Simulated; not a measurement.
Data:

End structure of the (111) surface of silicon (in the relaxation 3 C–Si bonds formed), C on one of 4 surface atoms, no caps (bottom of the slab: built like the top, H on every dangling bond, free):

```xyz
36
Lattice="7.7357 0.0000 0.0000 -3.8679 6.6994 0.0000 0.0000 0.0000 28.0000" Properties=species:S:1:pos:R:3 pbc="T T T"
Si     3.8679    -0.0005     9.6391
Si     1.9335     3.3499     9.6391
Si     0.0000     0.0000     9.6419
Si    -1.9335     3.3499     9.6391
Si    -1.9334     5.5825    10.4023
Si     0.0000     2.2337    10.4023
Si     1.9334     5.5825    10.4023
Si     3.8679     2.2331    10.3997
Si     1.9348     5.5833    12.7669
Si     3.8679     2.2331    12.7661
Si    -1.9348     5.5833    12.7669
Si     0.0000     2.2321    12.7669
Si     0.0000     4.4662    13.5557
Si     1.9339     1.1166    13.5557
Si     3.8679     4.4662    13.5557
Si     5.8018     1.1166    13.5557
Si     3.8679     4.4662    15.9243
Si     5.8018     1.1166    15.9243
Si     0.0000     4.4662    15.9243
Si     1.9339     1.1166    15.9243
Si     1.9317     3.3510    16.6997
Si     3.8679    -0.0026    16.6997
Si    -1.9317     3.3510    16.6997
Si     0.0000     0.0000    16.7057
Si    -2.2169     3.1863    19.0638
Si     0.0000     0.0000    19.1162
Si     2.2169     3.1863    19.0638
Si     3.8679     0.3267    19.0638
C      3.8679     2.2331    19.2708
Si     1.9032     5.5650    19.5662
Si     0.0000     2.2687    19.5662
Si    -1.9032     5.5650    19.5662
H      3.8679    -0.0014     8.1343
H      1.9328     3.3504     8.1343
H      0.0000     0.0000     8.1370
H     -1.9328     3.3504     8.1343
```

Set-up: 36 atoms, 11.7 Å thick at the start with caps and adatoms (thin: gaps and levels are the slab's own); mesh 5x5x1; 0.025 eV smearing; dipole correction on; 8 atoms held, the rest relaxed; start symmetry kept, larger cells not searched; no spin (no spin-polarised run to compare, though such a face may carry moments), no spin-orbit, no U. The slab shows no gap on its mesh. In PBE it is, or lies within 0.01 eV a 1x1 cell of, the lowest of the 2 structures of its composition computed so far; subsurface sites and larger cells were not tried.

**Question.** What work function of the top face does the program with PBE give?

**Answer.** 4.38 eV
